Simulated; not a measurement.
**Report: zincblende AlN (F-43m), biaxial stress in the (111) plane**

Cell and atoms are relaxed with PBEsol to each stress (compression positive); bands and masses by r2SCAN with spin-orbit coupling, rigid bands (plane waves, PAW). Strains are changes of length against the unloaded cell.

Space group F-43m (No. 216); a = 4.378 Å, b = 4.378 Å, c = 4.378 Å, α = 90.00°, β = 90.00°, γ = 90.00°

| atom | site | symmetry | x | y | z |
|---|---|---|---|---|---|
| Al | 4a | -43m | 0.0000 | 0.0000 | 0.0000 |
| N | 4d | -43m | 0.7500 | 0.7500 | 0.7500 |
(The calculation used a cell of 2 atoms; values per cell refer to that cell.)

```csv
stress (GPa),strain [111] (%),strain [1−10] (%),gap (eV),mean mₑ*
-18.00,-1.54,4.34,3.545,0.39
-9.00,-0.72,1.98,3.753,0.38
-4.50,-0.35,0.95,3.847,0.38
0,0,0,3.931,0.38
4.50,0.33,-0.89,3.903,0.38
9.00,0.64,-1.72,3.866,0.38
13.50,0.94,-2.51,3.823,0.38
```

[111] is the normal of the loaded plane; [11−2] strains as [1−10]. Masses are conductivity masses at 300 K in electron masses, harmonic means over x, y and z.

Q: From the two loads next to zero, find the biaxial modulus and the ratio of out-of-plane to in-plane strain.

A: Between -4.50 and 4.50 GPa the strain along [1−10] changes by -1.84 % and that along [111] by 0.68 %. The modulus is 9.00/0.0184 = 490 GPa and the ratio of the strains 0.37 (PBEsol, atoms relaxed).

Q: Is the response still linear at the largest tension?

A: The modulus predicts 3.68 % at -18.00 GPa; the table has 4.34 %, so the crystal is softer there.

Q: How fast does the gap move on either side of zero load?

A: Under tension, (3.847 − 3.931) eV over -4.50 GPa = 19 meV/GPa, or about -8.8 eV per unit strain; under compression, (3.866 − 3.931) eV over 9.00 GPa = -7 meV/GPa, or about 3.8 eV per unit strain. The two slopes part by 26 meV/GPa; gaps are resolved to about 0.01 eV, which allows 3 meV/GPa, so they differ, even in sign: the gap has a turning point near zero load.

Masses are those of dilute carriers in rigid bands with one relaxation time, without polarons. Third decimals of gaps are kept for the arithmetic. Every relaxation keeps the zincblende phase (space group R3m under this load), so a transition, a distortion that breaks the symmetry or fracture can't show.

AlN (F-43m) is not the form stable at room temperature and pressure; it is a metastable, high-pressure, high- or low-temperature or hypothetical form.
